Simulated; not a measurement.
Structure of molten Al₆₄O₉₄ (periodic cell): The frame is taken from the liquid, at a set temperature of 3000 K (mean kinetic temperature of the stretch 2888 K), run with the CHGNet potential and a short-range wall. O atoms were pushed apart under 1.9 Å during the dynamics, to hinder bonds among them. The volume is set by the preparation, not predicted. It is a model cell: composition and starting density were chosen by hand, and all elements were melted together. Formal charges leave 4 electrons over. Levels lie close to the Fermi energy in this frame, and no moments were tried. The stretch lasted under a few ps.

```xyz
158
Lattice="12.4709 0.0000 0.0000 0.0000 12.4709 0.0000 0.0000 0.0000 12.4709" Properties=species:S:1:pos:R:3 pbc="T T T"
Al     5.2661     2.4030     3.8055
Al     7.0624     9.1192    11.0320
Al     2.7786     7.2730     1.1610
Al     2.7731     1.3061     4.0771
Al     8.2516     0.4565    11.3404
Al     9.7198    10.5122     9.4640
Al     9.1272     5.9496     2.0363
Al     7.6864     8.3006     2.2375
Al    10.2677     2.3974     4.8848
Al    12.0584     2.0927     3.2022
Al     0.5022     0.3485     0.6683
Al     2.3788     8.4099     6.2337
Al     4.6523     8.1718     9.3685
Al     5.2514     5.8710     1.8275
Al     9.0711     6.7003     5.1684
Al     7.0812     5.2192     4.1438
Al     5.2714     6.4476     6.2486
Al     5.0261     8.8956     2.0678
Al    11.2654     1.6314    11.2676
Al     7.2203     3.6122     1.6171
Al     8.7861    10.7339     0.8496
Al     9.9133    11.9680     6.4660
Al     2.5222     4.7874    12.0405
Al    10.8074     8.0123     7.3166
Al     1.1482    12.4451     9.6595
Al     3.0079     1.5682     7.6532
Al    10.3575     8.1741    10.9263
Al     2.5441     4.2114     3.0164
Al     2.8788     1.5837    10.9350
Al     4.0938    11.5569     8.3127
Al     0.8307     8.8188     9.2330
Al     2.5015     7.1418     3.5174
Al     4.9118     9.1048     6.8000
Al     8.4419    12.1771     4.1333
Al     7.4318     4.9148     9.1005
Al     0.8199     7.6274    11.6874
Al     1.2941     3.0607     1.0995
Al     5.8449     3.1206    11.2137
Al    12.1830     9.2909     0.9750
Al     5.0743    11.9113     3.4377
Al    10.3962     8.7038     3.8558
Al     0.4419     1.1751     6.0246
Al     2.5667    11.3901     5.4386
Al     6.9857     0.6301     6.6234
Al    12.4073    11.1433     7.6660
Al     7.9516    10.2320     6.1649
Al     5.9062     3.3620     7.1167
Al     2.4149     6.6571     9.3301
Al     8.1437     4.2141     6.6716
Al     5.0562     6.4696    11.0229
Al    11.6619     4.4683     0.0631
Al     6.1020     1.1600     0.5514
Al     5.0633    12.0009    11.5397
Al     9.4573     1.3986     1.6861
Al     9.9236     5.4033     8.3845
Al     8.0961     8.4643     8.4217
Al     3.5168     3.7755     9.0582
Al    11.1563     4.8404     5.9699
Al    12.0201     4.9987     3.5718
Al     2.3969     9.9924    12.2008
Al     6.8445    11.4400     9.4827
Al     9.7010     3.0759     9.6416
Al    12.1071     2.6878     8.1914
Al     8.6034     6.1132    11.3863
O      0.7642    11.7009     6.2083
O     10.4622     8.2953     5.5516
O     11.0227     5.9390     4.5733
O      7.4704     9.3352     0.8210
O      7.7457     1.5952     1.0527
O      3.6886    11.1749    12.3558
O      7.9338     5.6343     7.5151
O      8.0582    11.8620     6.9087
O      9.9224     2.2823     3.2153
O      7.1248     2.2966     7.0818
O      6.6893     3.4206     9.4782
O     11.8119     8.3858    11.7711
O      6.6955     0.2434     4.7461
O     11.7710     4.7304     8.1846
O     11.2607     2.1096     9.4711
O      4.1339     7.6760     5.6086
O      9.0786     2.1306    11.1660
O      5.1171     4.8292     7.1596
O     11.2199     5.2218     1.8663
O      1.7830     2.2013     5.6647
O      6.7517     6.8604     4.9827
O      4.7595     9.8301     8.3827
O      8.8886     7.9442     3.7784
O      0.8076     0.8919     7.9587
O      5.7578     3.1000     0.4807
O      0.8509     4.5443    12.0298
O      9.0340    10.6058     4.8833
O      2.9834     2.5352     2.9228
O      9.4945     4.1364     5.4249
O      3.1754    12.1192     4.0072
O      4.2471     2.0894     5.1011
O      3.1445     9.9328     6.5777
O      5.4232     4.5243     2.8737
O      5.8186     0.1108     8.2827
O      6.6476     4.0324     5.4560
O     11.9956     3.6261     4.5699
O      6.7385     2.6560     3.1716
O      6.8416     5.5211    10.8067
O      5.1861     0.7795     2.2141
O      9.0386     4.8068     9.7918
O      9.1640     9.5089     7.4862
O      0.4437    10.7798     9.3320
O      5.1087    10.1014     3.2042
O     10.3831     6.0308    11.5648
O      1.9209     5.4066     3.8428
O      4.4724     2.3285     7.9965
O      0.8850     7.1691    10.0361
O      0.1003     0.2352    11.1631
O      3.6743    12.4601     6.7915
O      4.1508     3.8626    10.6824
O      2.1164     4.9641     9.0843
O      4.4806     6.0932     0.2006
O      9.1149     7.5831     1.4259
O      9.4271     3.4013     7.7468
O      2.1391     2.2481    12.3648
O      9.2034    11.6995     2.5818
O      4.0810     6.3822     9.5450
O      1.4412     8.3878     0.6461
O      6.6185     9.1700     6.2586
O      1.8188     9.1263    10.7784
O      2.7791    12.1627     9.5612
O      2.2969     8.4765     4.3620
O     10.0049     7.1931     9.0735
O     10.7488    11.5172     7.8145
O      8.1431     4.9609     0.9828
O      5.6792     8.1742    10.7376
O      0.7306     1.1610     2.0310
O      9.4198     0.9868     5.4719
O      9.0842    11.5744    11.8604
O      7.9704    10.0886     9.5516
O      2.8354     4.3717     1.3077
O     11.9635     2.6897     0.1511
O     10.1816     9.8515    10.8677
O      4.7604     1.4063    11.2498
O      0.7344    10.7494     0.6345
O     10.2799     6.2698     6.7258
O      8.5107     7.8076    10.9937
O      6.6560    12.3867    12.1724
O      8.6225     5.3464     3.5879
O     11.6460     1.1180     4.4431
O      0.5767     3.8593     2.4094
O     12.1124     9.2208     7.7955
O      8.2015     0.1611     9.7801
O     11.2368     9.0432     2.3154
O      2.2520     8.2019     8.1654
O      5.6234     7.8688     7.7660
O      2.3172     2.3385     9.4665
O      3.7025     9.2204     0.8714
O     10.7256     0.5801     0.2993
O      3.7277     6.9182     2.4799
O      6.2166     7.5053     2.0265
O      2.4372     6.7308    11.7383
O      5.9975    10.6071    10.8934
O     11.3321     2.0380     6.5989
```

All values below come from PBE, scalar-relativistic without spin-orbit coupling (plane waves to 420 eV, PAW). Sampling: the zone centre alone; Fermi-Dirac width 0.1 eV; no spin polarisation. One k-point is coarse where levels lie close to the Fermi energy, as here: forces can move by some tenths of an eV/Å on a denser mesh.

Problem. What static pressure (without the ions' kinetic part) does the frame have on this sampling and cutoff?

Solution. 0.53 GPa

Problem. Give the forces on the atoms.

Solution. 
| atom | Fx | Fy | Fz |
|---|---|---|---|
| Al1 | -0.65 | 0.29 | -1.16 |
| Al2 | 2.41 | 0.91 | 1.65 |
| Al3 | -0.46 | 2.28 | -7.20 |
| Al4 | 0.74 | 4.33 | 2.96 |
| Al5 | 1.09 | 2.73 | 3.80 |
| Al6 | -0.69 | 2.94 | -2.96 |
| Al7 | 3.93 | 0.07 | -1.01 |
| Al8 | 4.47 | -0.82 | -0.06 |
| Al9 | 0.90 | 0.94 | 3.58 |
| Al10 | 1.62 | 2.48 | -2.63 |
| Al11 | -2.91 | -4.74 | -5.22 |
| Al12 | 1.27 | -1.19 | -1.11 |
| Al13 | 0.65 | 1.99 | -5.18 |
| Al14 | -1.51 | 1.64 | -1.07 |
| Al15 | 1.88 | 0.73 | -1.32 |
| Al16 | -4.96 | -1.63 | 2.01 |
| Al17 | 2.10 | 0.51 | 1.37 |
| Al18 | -2.39 | 0.07 | -2.30 |
| Al19 | -0.26 | -1.94 | 2.74 |
| Al20 | -2.24 | -3.50 | 1.04 |
| Al21 | -0.57 | 0.58 | 1.08 |
| Al22 | -3.30 | 2.65 | -2.52 |
| Al23 | 2.26 | 1.59 | -0.53 |
| Al24 | -1.09 | 0.81 | -0.54 |
| Al25 | -3.90 | -1.12 | -0.14 |
| Al26 | -1.86 | -1.66 | -1.79 |
| Al27 | -1.81 | -3.71 | -0.66 |
| Al28 | 0.68 | -3.81 | -2.77 |
| Al29 | 2.03 | 0.96 | 1.20 |
| Al30 | 0.95 | 0.44 | -0.54 |
| Al31 | 0.93 | 1.92 | 0.23 |
| Al32 | -3.16 | -3.71 | 3.37 |
| Al33 | 0.77 | -0.26 | -2.50 |
| Al34 | 0.28 | 0.91 | 0.42 |
| Al35 | -2.31 | 0.48 | 1.96 |
| Al36 | 3.72 | -1.15 | -1.94 |
| Al37 | -0.18 | -0.41 | -1.17 |
| Al38 | -2.22 | 1.69 | -3.96 |
| Al39 | 2.51 | 0.47 | -1.71 |
| Al40 | 0.36 | -0.28 | -0.82 |
| Al41 | 1.35 | 1.13 | -0.51 |
| Al42 | -3.12 | -0.48 | -0.19 |
| Al43 | -0.09 | -1.20 | 4.83 |
| Al44 | -2.35 | 1.87 | 0.26 |
| Al45 | 1.02 | -2.07 | 0.58 |
| Al46 | -0.55 | -1.79 | 1.31 |
| Al47 | -5.11 | -1.31 | -0.25 |
| Al48 | -3.46 | -1.55 | -0.39 |
| Al49 | 2.56 | -5.59 | -3.86 |
| Al50 | 2.08 | -2.65 | 2.36 |
| Al51 | -1.02 | 2.72 | 1.70 |
| Al52 | -2.22 | 5.26 | 6.78 |
| Al53 | -2.79 | -2.60 | 0.27 |
| Al54 | 0.54 | -2.12 | -0.88 |
| Al55 | 2.54 | 1.23 | -1.45 |
| Al56 | -0.93 | -1.28 | -0.02 |
| Al57 | -1.24 | 0.69 | -0.41 |
| Al58 | -0.91 | -1.11 | 0.50 |
| Al59 | 0.93 | 0.49 | -5.08 |
| Al60 | -0.02 | 0.01 | 2.08 |
| Al61 | 0.13 | 2.74 | -1.76 |
| Al62 | -2.96 | -1.34 | -1.27 |
| Al63 | 0.40 | 1.83 | -4.01 |
| Al64 | -0.03 | -1.94 | 0.56 |
| O65 | 1.37 | -0.24 | -2.33 |
| O66 | 0.86 | 0.68 | 0.10 |
| O67 | 0.88 | 1.64 | -0.87 |
| O68 | 0.36 | 3.53 | -0.91 |
| O69 | 3.27 | 1.51 | 0.58 |
| O70 | 0.55 | 3.83 | -2.39 |
| O71 | -0.64 | 1.32 | 2.52 |
| O72 | 2.09 | -2.29 | 0.93 |
| O73 | 0.28 | -0.30 | -4.99 |
| O74 | 2.54 | -2.17 | -0.47 |
| O75 | -1.24 | -1.33 | 0.85 |
| O76 | -0.68 | 0.76 | 2.91 |
| O77 | -0.18 | -1.64 | -0.54 |
| O78 | -0.89 | -2.15 | -1.62 |
| O79 | -2.07 | -0.11 | 4.35 |
| O80 | -0.11 | -0.77 | 2.25 |
| O81 | 2.24 | 1.09 | -1.42 |
| O82 | -1.88 | 3.65 | 0.79 |
| O83 | -2.29 | 0.46 | -0.94 |
| O84 | 0.98 | -2.11 | -0.22 |
| O85 | 0.21 | -3.01 | 0.56 |
| O86 | -1.17 | 3.02 | 3.29 |
| O87 | -2.95 | 0.03 | -0.29 |
| O88 | 0.06 | 1.04 | 1.32 |
| O89 | 2.11 | -0.37 | -0.16 |
| O90 | -0.77 | 0.86 | 0.27 |
| O91 | 1.19 | 1.48 | 0.06 |
| O92 | 0.03 | 0.03 | -0.19 |
| O93 | 0.44 | -1.39 | 1.07 |
| O94 | 0.82 | -1.45 | -0.65 |
| O95 | 0.22 | -1.06 | -0.50 |
| O96 | 0.02 | 2.35 | -2.39 |
| O97 | 0.94 | 2.48 | 0.47 |
| O98 | -0.13 | -3.45 | 1.04 |
| O99 | 1.60 | 1.25 | 0.17 |
| O100 | -1.22 | -1.10 | 1.89 |
| O101 | 4.63 | 1.24 | -2.15 |
| O102 | -0.71 | 1.92 | 0.34 |
| O103 | 0.11 | -1.30 | 0.32 |
| O104 | 0.96 | -0.37 | 1.86 |
| O105 | 0.88 | -0.77 | 0.29 |
| O106 | 0.98 | 1.49 | -0.91 |
| O107 | 1.02 | 2.82 | 1.36 |
| O108 | 0.53 | -1.06 | 1.19 |
| O109 | -1.49 | 5.55 | 3.27 |
| O110 | -0.06 | 3.64 | 0.47 |
| O111 | -2.95 | -0.43 | -3.17 |
| O112 | 1.76 | 2.08 | -0.26 |
| O113 | -2.40 | -0.28 | 0.42 |
| O114 | 0.45 | 0.86 | 1.98 |
| O115 | 1.49 | -1.30 | -0.95 |
| O116 | 2.22 | -0.14 | 0.26 |
| O117 | -0.78 | -1.56 | -0.48 |
| O118 | -0.38 | 1.27 | 3.38 |
| O119 | 1.22 | -2.46 | -1.90 |
| O120 | -1.42 | 1.08 | -2.42 |
| O121 | 2.84 | 2.90 | 1.07 |
| O122 | -2.19 | 0.31 | 3.14 |
| O123 | 0.56 | 2.99 | -1.17 |
| O124 | 1.01 | 1.41 | -0.01 |
| O125 | 4.21 | 0.27 | -0.18 |
| O126 | -2.90 | 3.40 | 3.03 |
| O127 | 1.34 | 2.08 | -1.42 |
| O128 | -0.50 | 0.21 | 2.20 |
| O129 | -0.73 | -0.63 | -0.91 |
| O130 | -1.51 | -2.37 | 0.74 |
| O131 | 0.15 | 2.87 | 3.76 |
| O132 | -2.43 | -3.71 | -0.41 |
| O133 | -0.52 | -1.78 | 2.35 |
| O134 | -0.84 | -2.50 | -0.33 |
| O135 | -0.45 | 0.90 | -1.74 |
| O136 | -1.41 | 0.89 | -0.80 |
| O137 | 1.38 | -0.49 | -0.39 |
| O138 | 0.02 | -1.82 | 0.31 |
| O139 | 0.25 | 2.05 | -0.09 |
| O140 | -1.00 | 0.02 | 1.91 |
| O141 | -1.57 | 1.66 | 0.54 |
| O142 | 0.79 | -1.27 | -1.30 |
| O143 | 0.85 | 1.11 | -0.75 |
| O144 | 2.30 | -2.75 | 1.97 |
| O145 | -0.01 | -1.86 | 1.82 |
| O146 | -0.27 | -2.30 | -0.46 |
| O147 | -1.38 | -2.17 | -5.29 |
| O148 | -0.96 | 0.23 | 2.49 |
| O149 | 0.41 | -1.58 | -0.72 |
| O150 | -0.89 | -5.12 | 2.14 |
| O151 | 0.28 | -0.58 | -1.52 |
| O152 | 1.24 | -4.24 | 1.85 |
| O153 | 0.06 | 1.50 | 2.61 |
| O154 | 5.07 | -0.80 | 0.27 |
| O155 | -2.53 | -1.35 | 0.41 |
| O156 | 0.47 | -2.57 | 1.77 |
| O157 | -0.37 | 0.57 | -2.06 |
| O158 | 2.47 | 0.73 | 2.02 |
(forces in eV/Å)
